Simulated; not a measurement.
This concerns the energy of the reaction as written. Reaction: 1/8 cell B + 7/8 cell C → cell A. Negative: the products are lower in energy.

Cell A: a slab of Ir (fcc, Fm-3m) cut along (111), 11 atoms, oblique cell of 5.48 × 2.74 Å (13.0 Å²), symmetry Pm within 0.02 Å, 11.2 Å thick under 16 Å of vacuum, in-plane vectors held at the crystal's; planes from bottom to top: Ir2 × 5 | Cl, its two faces unlike (dipole correction applied); added, foreign or displaced atoms, above the top plane: Cl bound to 1 Ir at 2.30 Å; spin state with PBE: run without spin, k-point mesh 10×19×1.
```
Ir10Cl
1.0
    5.47549     0.00000     0.00000
    1.36887     2.37095     0.00000
    0.00000     0.00000    26.87983
Ir Cl
10 1
Direct
  0.80238   0.69752   0.29820
  0.30262   0.69722   0.29811
  0.96933   0.03057   0.37958
  0.46879   0.03114   0.37965
  0.13457   0.36540   0.46293
  0.63454   0.36540   0.46192
  0.80275   0.69726   0.54597
  0.30092   0.69908   0.54546
  0.97164   0.02837   0.62955
  0.47044   0.02951   0.62537
  0.97535   0.02519   0.71507
```

Cell B: a slab of Ir (fcc, Fm-3m) cut along (111), 46 atoms, hexagonal cell of 8.21 Å (58.4 Å²), symmetry P3m1 within 0.02 Å, 10.8 Å thick under 16 Å of vacuum, in-plane vectors held at the crystal's; planes from bottom to top: Ir9 × 5 | Cl, its two faces unlike (dipole correction applied); added, foreign or displaced atoms, above the top plane: Cl bound to 3 Ir at 2.50 Å; spin state with PBE: run without spin, k-point mesh 5×5×1.
```
CELL_PARAMETERS angstrom
      8.21323     0.00000     0.00000
      4.10661     7.11286     0.00000
      0.00000     0.00000    26.87983
ATOMIC_POSITIONS crystal
  Ir 0.88906 0.22214 0.29958
  Ir 0.22214 0.22214 0.29958
  Ir 0.55562 0.22209 0.29964
  Ir 0.88897 0.55538 0.29977
  Ir 0.22209 0.55562 0.29964
  Ir 0.55562 0.55562 0.29964
  Ir 0.88897 0.88897 0.29977
  Ir 0.22214 0.88906 0.29958
  Ir 0.55538 0.88897 0.29977
  Ir 0.99983 0.99983 0.38104
  Ir 0.33368 0.99983 0.38104
  Ir 0.66651 0.00031 0.38120
  Ir 0.99983 0.33368 0.38104
  Ir 0.33341 0.33341 0.38095
  Ir 0.66652 0.33341 0.38095
  Ir 0.00031 0.66651 0.38120
  Ir 0.33341 0.66652 0.38095
  Ir 0.66651 0.66651 0.38120
  Ir 0.11111 0.11111 0.46329
  Ir 0.44385 0.11108 0.46411
  Ir 0.77840 0.11108 0.46411
  Ir 0.11108 0.44385 0.46411
  Ir 0.44444 0.44444 0.46377
  Ir 0.77840 0.44385 0.46411
  Ir 0.11108 0.77840 0.46411
  Ir 0.44385 0.77840 0.46411
  Ir 0.77778 0.77778 0.46384
  Ir 0.88643 0.22345 0.54774
  Ir 0.22345 0.22345 0.54774
  Ir 0.55523 0.22288 0.54668
  Ir 0.88892 0.55549 0.54657
  Ir 0.22288 0.55523 0.54668
  Ir 0.55523 0.55523 0.54668
  Ir 0.88892 0.88892 0.54657
  Ir 0.22345 0.88643 0.54774
  Ir 0.55549 0.88892 0.54657
  Ir 0.99982 0.99982 0.62819
  Ir 0.33370 0.99982 0.62819
  Ir 0.66885 0.99564 0.62790
  Ir 0.99982 0.33370 0.62819
  Ir 0.32948 0.32948 0.62900
  Ir 0.67437 0.32948 0.62900
  Ir 0.99564 0.66885 0.62790
  Ir 0.32948 0.67437 0.62900
  Ir 0.66885 0.66885 0.62790
  Cl 0.44444 0.44444 0.69952
```

Cell C: a slab of Ir (fcc, Fm-3m) cut along (111), 6 atoms, hexagonal cell of 2.74 Å (6.5 Å²), symmetry P3m1 within 0.02 Å, 11.0 Å thick under 16 Å of vacuum, in-plane vectors held at the crystal's; planes from bottom to top: Ir × 5 | Cl, its two faces unlike (dipole correction applied); added, foreign or displaced atoms, above the top plane: Cl bound to 3 Ir at 2.69 Å; spin state with PBE: run without spin, k-point mesh 19×19×1.
```
CELL_PARAMETERS angstrom
      2.73774     0.00000     0.00000
      1.36887     2.37095     0.00000
      0.00000     0.00000    26.87983
ATOMIC_POSITIONS crystal
  Ir 0.66667 0.66667 0.29848
  Ir 0.00000 0.00000 0.37999
  Ir 0.33333 0.33333 0.46267
  Ir 0.66667 0.66667 0.54635
  Ir 0.00000 0.00000 0.62684
  Cl 0.33333 0.33333 0.70777
```

All numbers come from an electronic-structure code, plane waves with PAW, the program's default PAW set, cutoff 420 eV, 500 eV for r2SCAN. The structures are at rest with PBE, within the held lattices; other levels are single points on them. Neutral cells; Fermi-Dirac smearing of at most 0.10 eV in the solids, energies taken to zero width. The lattices are those relaxed with PBE, so at other levels the solids can be strained, which adds to the spread. Larger cells are relaxed from a start prepared with the learned potential CHGNet, on a coarser mesh till forces fall under 0.03 eV/Å, which some starts already meet. A dispersion term (D3(BJ), or D4 for r2SCAN) was computed beside these levels and is taken off wherever the name lacks it. The PAW files were made for PBE and serve at the other functionals too. Space groups of crystals are read within 0.01 Å. Nuclei at rest; no vibrational terms. Cells are local rest points, mostly with their start's symmetry. The runs are scalar-relativistic, without spin-orbit coupling. No Hubbard U is applied. No correction for cell size. The cells' k-point meshes differ in density, so the last digit is unsettled. Cell A has symmetry Pm within 0.02 Å and got no random move, so less symmetric positions, which may lie lower, weren't tried. Cell B has symmetry P3m1 within 0.02 Å and got no random move, so less symmetric positions, which may lie lower, weren't tried. Cell C has symmetry P3m1 within 0.02 Å and got no random move, so less symmetric positions, which may lie lower, weren't tried.

Problem. Give the value at the level r2SCAN.

Solution. -1.21 eV, for 1/8 cell B + 7/8 cell C → cell A.

Problem. How does the value move with the functional?

Solution. 
```
Method  value (eV)  less r2SCAN
------  ----------  -----------
PBE          -1.16         0.05
```

The levels shown span only 0.05 eV, too little to tell them apart.
